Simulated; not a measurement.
**HgTe, alloy series**

Take HgTe in the zinc blende structure (space group F-43m, No. 216) as the base.

```xyz
2
Lattice="0.0000 3.2549 3.2549 3.2549 0.0000 3.2549 3.2549 3.2549 0.0000" Properties=species:S:1:pos:R:3 pbc="T T T"
Te     4.8823     4.8823     4.8823
Hg     0.0000     0.0000     0.0000
```

The other end (x = 1) is HgSb in the zinc blende structure (space group F-43m, No. 216; a hypothetical phase, not in the database extracts checked): 32.75 Å³/atom, gap zero; this end may not be an ambient phase.

Sb replaces a fraction x of Te; each row is one arrangement (x, atoms in the cell, starting space group or random), fully relaxed.

Calculations: DFT with PBEsol, PAW potentials and a 420 eV plane-wave cutoff, without spin-orbit coupling.

Notes on the quantities. mixing energy: to 0.01 eV only: unlike meshes or grids; against an end that may be hypothetical.

| variant | mixing energy | volume per atom |
|---|---|---|
| base | – | 34.48 Å³ |
| x(Sb) = 0.25, 8 atoms, Amm2 | 0.00 eV/atom | 33.97 Å³ |
| x(Sb) = 0.5, 4 atoms, P-4m2 | 0.00 eV/atom | 33.40 Å³ |
| x(Sb) = 0.5, 8 atoms, Pmn2_1 | +0.01 eV/atom | 33.50 Å³ |
| x(Sb) = 0.5, 8 atoms, P-4m2 | 0.00 eV/atom | 33.50 Å³ |
| x(Sb) = 0.667, 6 atoms, P3m1 | 0.00 eV/atom | 33.24 Å³ |
| x(Sb) = 0.75, 8 atoms, P-43m | 0.00 eV/atom | 33.20 Å³ |

These are small ordered cells, not random alloys; other orderings at the same x differ. Spin-orbit coupling, missing from the scalar runs, can matter with Hg and Te. No phonon test of stability was made. The final runs are not spin-polarised. An odd electron count without spin: Hg4SbTe3, HgSb, Hg2SbTe and Hg4Sb3Te. HgTe is a zero-gap semimetal with inverted bands in reality too.
